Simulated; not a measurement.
A computed series for ZnS: element substitutions

The reference is ZnS in the zinc blende structure (space group F-43m, No. 216; a = 5.357 Å).

Each row replaces one element on all its sites; cell and atoms are relaxed.

Level of theory: plane-wave PAW DFT at the PBEsol level (unnamed code 420 eV), no SOC.

```csv
case,shortest interatomic distance,density
base,2.319 Å,4.21 g/cm³
Zn → Ge,2.593 Å,___
S → Cl,___,3.10 g/cm³
S → Pd,2.396 Å,___
```

What belongs in the blanks?


- Zn → Ge, density: 3.24 g/cm³
- S → Cl, shortest interatomic distance: 2.598 Å
- S → Pd, density: 6.74 g/cm³

No symmetry-breaking start was tried, so stability is untested. As relaxed here, GeS, ZnCl and ZnPd are hypothetical phases, not in the database extracts checked. The final runs are not spin-polarised. An odd electron count without spin: ZnCl.
